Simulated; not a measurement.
How the bulk modulus of C11b WSi2 moves with the method

No measured value is used here.

```
level (code)            value (GPa)  cell (Å³/atom)
----------------------  -----------  --------------
LDA                    238           13.14
PBE             (withheld)           13.67
PBEsol                 231           13.36
PBEsol+SOC             230           13.35
revPBE                 212           13.80
RPBE                   211           13.84
PBE-D3(BJ)             234           13.25
PBE-D4                 233           13.30
PBEsol-D3(BJ)   (withheld)           12.98
rVV10                  209           13.82
r²SCAN+SOC             232           13.41
r²SCAN+rVV10           236           13.35
```

Task: Complete the blanks.

Result: 
- PBE, value (GPa): 217
- PBEsol-D3(BJ), value (GPa): 248

Density-functional levels without +SOC have no spin–orbit coupling. Each level is taken at its own relaxed cell. Cutoffs differ between the levels. The program's density-functional and Hartree–Fock values are scalar-relativistic unless marked +SOC, with PAW data made under PBE.
